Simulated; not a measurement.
## CsPbI3: response to strain

Base system: CsPbI$_{3}$ in the cubic perovskite structure (space group Pm-3m, No. 221; a = 6.3905 Å). Axes: x, y, z lie along the cube axes.

Strains are applied to the cell and any free atomic positions relax; under biaxial strain the out-of-plane vector relaxes too; under stress the whole cell relaxes.

Levels (PAW): PBE (420 eV, spin-orbit coupling left out); r2SCAN (500 eV, spin-orbit coupling left out).

The base cell above is that of PBE; each level relaxes its own structures.

```json
[
 {"case": "biaxial strain +4.76 %, plane normal [001], relaxed out of plane", "shift of the gap caused by the change, PBE": "+0.06 eV", "shift of the gap caused by the change, r2SCAN": "+0.08 eV"},
 {"case": "biaxial strain −0.30 %, plane normal [110], relaxed out of plane", "shift of the gap caused by the change, PBE": "-0.02 eV", "shift of the gap caused by the change, r2SCAN": "-0.02 eV"},
 {"case": "isotropic strain −2.87 %", "shift of the gap caused by the change, PBE": "-0.28 eV", "shift of the gap caused by the change, r2SCAN": "(withheld)"},
 {"case": "isotropic strain +0.24 %", "shift of the gap caused by the change, PBE": "+0.02 eV", "shift of the gap caused by the change, r2SCAN": "(withheld)"},
 {"case": "uniaxial strain ε_xx = −2.48 %", "shift of the gap caused by the change, PBE": "-0.14 eV", "shift of the gap caused by the change, r2SCAN": "(withheld)"},
 {"case": "tensor shear ε_xz = −0.99 %", "shift of the gap caused by the change, PBE": "-0.02 eV", "shift of the gap caused by the change, r2SCAN": "(withheld)"},
 {"case": "uniaxial stress, 1 GPa compression along z", "shift of the gap caused by the change, PBE": "-0.13 eV", "shift of the gap caused by the change, r2SCAN": "-0.13 eV"},
 {"case": "tensor shear ε_yz = −1.39 %", "shift of the gap caused by the change, PBE": "-0.03 eV", "shift of the gap caused by the change, r2SCAN": "-0.03 eV"}
]
```

Question: What belongs in the blanks?

Answer: 
- isotropic strain −2.87 %, shift of the gap caused by the change, r2SCAN: -0.33 eV
- isotropic strain +0.24 %, shift of the gap caused by the change, r2SCAN: +0.02 eV
- uniaxial strain ε_xx = −2.48 %, shift of the gap caused by the change, r2SCAN: -0.16 eV
- tensor shear ε_xz = −0.99 %, shift of the gap caused by the change, r2SCAN: -0.02 eV

The two levels differ by at most about 0.05 eV. They put the cases in the same order.

With I and Pb present, leaving out spin-orbit coupling can change the band edges. Stability under load was not tested beyond the relaxation. Many cubic perovskites are stable only at high temperature; tilts and polar distortions were not tested. This is not the structure that CsPbI3 has at room temperature and ambient pressure.
